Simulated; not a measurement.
# LiTaO3, element substitutions

Consider LiTaO₃ (space group R3c, No. 161; a = 5.139 Å, c = 13.765 Å (hexagonal axes)).

Each row replaces one element on all its sites; cell and atoms are relaxed.

Calculations: PBEsol (plane waves to 420 eV, PAW, no spin-orbit coupling), earlier PAW set.

For the base:

```
Quantity                         Value
-----------------------------  -------
Shortest interatomic distance  1.916 Å
```

### Question
The aim is a shortest interatomic distance between 2.247 Å and 2.418 Å. Which of these changes reaches it?
A) Li → Ho
B) Li → Be
C) O → S

### Answer
C, O → S. It gives 2.342 Å; Li → Ho gives 2.031 Å; Li → Be gives 1.563 Å. Changes not listed may reach it too

The magnetic state is the one reached from the starting moments; the real material's order can differ, and small cells can't hold many antiferromagnetic ones. Open 4f shells without U are poorly described, and the f state was not checked. No phonon test of stability was made. As relaxed here, HoTaO3, TaBeO3 and LiTaS3 are hypothetical phases, not in the database extracts checked. No Hubbard U is applied, and correlation can decide whether such a compound is a metal. TaBeO3 (to R-3c) changed shape or symmetry markedly on relaxing and may have left the parent's structure type.

The program is a first-principles code.
